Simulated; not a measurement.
The crystal is GaN in the rock-salt structure, its high-pressure phase, printed in an orthorhombic cell.

Inside the gap of an insulator the Bloch states are evanescent, with a wavenumber k + iκ along the transport direction.

Consider the following.

```
CELL_PARAMETERS angstrom
      2.99384     0.00000     0.00000
      0.00000     8.46714     0.00000
      0.00000     0.00000     2.99392
ATOMIC_POSITIONS crystal
  Ga 0.75000 0.12500 0.24999
  Ga 0.25000 0.37500 0.74999
  Ga 0.25000 0.87500 0.75001
  Ga 0.75000 0.62500 0.25001
  N  0.75000 0.87500 0.25000
  N  0.25000 0.62500 0.75000
  N  0.25000 0.12500 0.75000
  N  0.75000 0.37500 0.25000
```

The cell was relaxed by PBE-D3(BJ); by r2SCAN it stands under a pressure of -2.8 GPa.

Transport runs along the normal of the first two printed cell vectors, which is a face diagonal of the rock-salt cube.

The gap is the functional's own, uncorrected, and κ follows it; spin-orbit coupling is left out. Mid-gap means the computed energy nearest the middle.

Question: Predict the band gap and the smallest decay constant κ at mid-gap from r2SCAN run with an electronic-structure code.

Answer: Gap 1.11 eV on a 10×4×10 mesh; κ = 0.156 1/Å, at the zone centre.
